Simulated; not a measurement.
SnO2, response to strain

Start from SnO2 in the rutile structure (space group P4_2/mnm, No. 136; a = 4.828 Å, c = 3.238 Å). Axes: x, y, z lie along a, b, c of the conventional cell.

Strains are applied to the cell and any free atomic positions relax; under biaxial strain the out-of-plane vector relaxes too; under stress the whole cell relaxes.

Level of theory: Kohn–Sham DFT with the PBE functional, run with PAW and 420 eV plane waves, spin-orbit coupling left out, earlier PAW set.

Base values:

The band gap comes out as 0.68 eV.

Problem. The aim is a band gap between 0.56 eV and 0.62 eV. Which of these changes reaches it?
(A) uniaxial strain ε_yy = +3.37 %
(B) uniaxial stress, 0.5 GPa compression along z
(C) biaxial strain −2.95 %, plane normal [001], relaxed out of plane
(D) strain tensor (xx, yy, zz, yz, xz, xy) = (+2.30, +1.05, −1.29, −0.23, −0.50, +0.56) %
(E) strain tensor (xx, yy, zz, yz, xz, xy) = (+0.31, −1.12, −2.39, −0.96, +0.31, +1.41) %

Solution. D, strain tensor (xx, yy, zz, yz, xz, xy) = (+2.30, +1.05, −1.29, −0.23, −0.50, +0.56) %. It gives 0.60 eV; biaxial strain −2.95 %, plane normal [001], relaxed out of plane gives 0.94 eV; uniaxial strain ε_yy = +3.37 % gives 0.45 eV; strain tensor (xx, yy, zz, yz, xz, xy) = (+0.31, −1.12, −2.39, −0.96, +0.31, +1.41) % gives 1.09 eV; uniaxial stress, 0.5 GPa compression along z gives 0.70 eV. Changes not listed may reach it too

Stability under load was not tested beyond the relaxation.
